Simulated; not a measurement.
Take Te (space group P3_121, No. 152; a = 4.521 Å, c = 5.955 Å; made of chains) as the base.

Level of theory: plane-wave PAW DFT at the PBE level (unnamed code 420 eV), spin-orbit coupling left out, earlier PAW set.

Before the change:

Band gap: 0.23 eV
Volume per atom: 35.14 Å³

The change: cell and atoms relaxed at a pressure of 2.1 GPa.

Task: Estimate the effect on the band gap and volume per atom.

Result: The band gap becomes zero (base: 0.23 eV); the volume per atom decreases by 2.76 Å³, from 35.14 Å³ to 32.38 Å³.

With Te present, leaving out spin-orbit coupling can change the band edges. Load acts through the strain it causes; cell and atoms are relaxed under it. Whether these cells are dynamically stable was not tested. No dispersion term is included, though the crystal is made of layers, chains or molecules, so its spacings can come out too wide. Gaps under 0.05 eV, about the width of the smearing, are given as zero. A zero or small gap of Te can be the functional's error rather than a property of the material.
